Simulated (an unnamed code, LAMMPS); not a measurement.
Crystalline C, 1000 atoms, one frame of classical dynamics at 1200 K, cell scaled from the potential's lattice parameter to the PBE one and held. Cell 17.86 × 17.86 × 17.86 Å, C1000, 1000 atoms. Prepared with Erhart-Albe potential (SiC_Erhart-Albe.tersoff) run with LAMMPS: 30 ps at 1200 K at fixed volume, last frame. 

Basis: localised support functions (accuracy medium) on a full density matrix. k-points: zone centre alone; occupations: Fermi-Dirac, 0.10 eV; spin polarisation not allowed. Scalar-relativistic, no spin-orbit coupling.

Q: What is the computed bonding (PBE, support functions at accuracy medium on the grid of 420 eV (unnamed code))?

A: 
* **coordination (neighbours within 1.794 Å)**: 100.0 % 4-fold
* **C-C bonds, mean ± spread**: 1.549 ± 0.052 Å
* **bond angles, mean ± spread**: 109.4° ± 3.4°
* **pressure (static part)**: 3.57 GPa
